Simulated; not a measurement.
Alloy series in InAs

The reference is InAs in the zinc blende structure (space group F-43m, No. 216; a = 6.087 Å).

The other end (x = 1) is AgAs in the zinc blende structure (space group F-43m, No. 216; a hypothetical phase, not in the database extracts checked): 23.91 Å³/atom, gap zero; this end may not be an ambient phase.

Ag replaces a fraction x of In; each row is one arrangement (x, atoms in the cell, starting space group or random), fully relaxed. The Pmm2 cell left the zinc blende arrangement as it relaxed.

The values are results of PBEsol, spin-orbit coupling left out, not measurements.

Notes on the quantities. mixing energy: to 0.01 eV only: unlike meshes or grids; against an end that may be hypothetical.

```json
[
 {"case": "base", "mixing energy": "–", "density": "5.59 g/cm³", "shortest interatomic distance": "2.636 Å"},
 {"case": "x(Ag) = 0.25, 8 atoms, I-42m", "mixing energy": "+0.03 eV/atom", "density": "5.75 g/cm³", "shortest interatomic distance": "2.521 Å"},
 {"case": "x(Ag) = 0.667, 6 atoms, P3m1", "mixing energy": "+0.02 eV/atom", "density": "6.12 g/cm³", "shortest interatomic distance": "2.487 Å"},
 {"case": "x(Ag) = 0.75, 8 atoms, Amm2", "mixing energy": "+0.03 eV/atom", "density": "6.15 g/cm³", "shortest interatomic distance": "2.490 Å"},
 {"case": "x(Ag) = 0.75, 8 atoms, Pmm2", "mixing energy": "?", "density": "6.73 g/cm³", "shortest interatomic distance": "?"}
]
```

**Question.** What belongs in the blanks?

**Answer.** 
- x(Ag) = 0.75, 8 atoms, Pmm2, mixing energy: -0.17 eV/atom
- x(Ag) = 0.75, 8 atoms, Pmm2, shortest interatomic distance: 2.447 Å

The shortest distance in the Pmm2 cell is an As–As bond, which zinc blende doesn't have. Its negative mixing energy therefore belongs to a rebuilt structure, not to mixing on the zinc blende lattice.

Each cell is one ordered arrangement of few atoms, which overstates ordering effects compared with a random alloy. Stability against distortions was not tested. All final runs are without spin polarisation. The zero or small gap of InAs can change with the level of theory.
